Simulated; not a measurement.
Start of a relaxation of (ZnO)1/(CdO)1 wurtzite (10-10) superlattice on CdO (CdO held in this type, which need not be the stable form):

```
CELL_PARAMETERS angstrom
      3.66995     0.00000     0.00000
      0.00000     5.79656     0.00000
      0.00000     0.00000     5.80445
ATOMIC_POSITIONS crystal
  Zn 0.00000 0.00000 0.00000
  O  0.00000 0.37600 0.00000
  Zn 0.50000 0.50000 0.15081
  O  0.50000 0.87600 0.15081
  Cd 0.50000 0.00000 0.48415
  O  0.50000 0.37600 0.48415
  Cd 0.00000 0.50000 0.66667
  O  0.00000 0.87600 0.66667
```

Level of theory: PBE (plane waves to 420 eV, PAW). Scalar-relativistic, without spin–orbit coupling. Its k-point mesh 9×5×6, Fermi–Dirac width 0.01 eV.

Held fixed: cell quantities a, b, angles; free forces relaxed under 0.02 eV/Å.

What does it relax into, and how much energy is released?

The energy falls by 0.473 eV, and the end has space group Pmn2_1, which the start had and the run cannot lower.

```
CELL_PARAMETERS angstrom
      3.66995     0.00000     0.00000
      0.00000     5.79656     0.00000
      0.00000     0.00000     5.70634
ATOMIC_POSITIONS crystal
  Zn 0.00000 0.99844 0.99940
  O  0.00000 0.35436 0.03139
  Zn 0.50000 0.49844 0.15141
  O  0.50000 0.85436 0.11942
  Cd 0.50000 0.00573 0.48333
  O  0.50000 0.39346 0.48209
  Cd 0.00000 0.50573 0.66749
  O  0.00000 0.89346 0.66872
```
